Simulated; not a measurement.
Start from AlNi₃ in the Cu3Au type structure (space group Pm-3m, No. 221; a = 3.567 Å; weakly magnetic (sensitive to the mesh)).

(Cell as relaxed with PBE.)

Levels (PAW): PBE (420 eV, scalar-relativistic without spin-orbit coupling); r2SCAN (500 eV, no SOC).

Each level relaxes its own structure.

| quantity | PBE | r2SCAN |
|---|---|---|
| volume per atom | 11.34 Å³ | ___ |
| lattice parameter a | 3.567 Å | ___ |
| band gap | zero | ___ |
| magnetic state | weakly ferromagnetic (sensitive to the mesh) | ___ |
| largest site moment | 0.27 μB | ___ |

Task: Predict the r2SCAN column.

Result: 
- volume per atom, r2SCAN: 10.96 Å³
- lattice parameter a, r2SCAN: 3.526 Å
- band gap, r2SCAN: zero
- magnetic state, r2SCAN: ferromagnetic
- largest site moment, r2SCAN: 0.36 μB

PBE's volume per atom lies 0.38 Å³ above r2SCAN's (3.5 %); PBE's lattice parameter a lies 0.041 Å above r2SCAN's (1.2 %); both give a ferromagnet with small moments on Ni; PBE's largest site moment lies 0.09 μB below r2SCAN's; the two agree on the band gap. Neither level is exact; r2SCAN is the comparison here, not a measurement.

The magnetic state is the one reached from the starting moments; the real material's order can differ, and small cells can't hold many antiferromagnetic ones. Stability against distortions was not tested.
